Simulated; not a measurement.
The parent structure is LiCl in the rock salt structure (space group Fm-3m, No. 225; a = 5.1504 Å). Axes: x, y, z lie along the cube axes.

Level of theory: PBE (plane waves to 420 eV, PAW, spin-orbit coupling left out).

Strains are applied to the cell and any free atomic positions relax.

One change was made to it. Results:

```json
[
 {"quantity": "valley order (the lowest conduction-band minima on the path, energy above the VBM, named in the base's zone)", "base": "Γ 6.26 eV; L along ⟨111⟩ 6.73 eV", "after": "Γ 6.13 eV; L along [1-11] 6.51 eV; L along [111] 6.70 eV; X along [001] 7.60 eV"},
 {"quantity": "energy relative to the base (free energy F)", "base": "0 meV/atom", "after": "+2.1 meV/atom"}
]
```

Name the change that was made.
A. tensor shear ε_xy = +2.00 %
B. tensor shear ε_xy = +0.57 %
C. tensor shear ε_xy = +0.86 %

A, tensor shear ε_xy = +2.00 %. For comparison, the valley order in the other runs: tensor shear ε_xy = +0.86 % gives Γ 6.21 eV; L along [1-11] 6.64 eV; L along [111] 6.72 eV; tensor shear ε_xy = +0.57 % gives Γ 6.22 eV; L along [1-11] 6.67 eV; L along [111] 6.72 eV.

The levels and masses belong to the bands next to the band gap. Whether these cells are dynamically stable was not tested.

The program is a code for electronic structure.
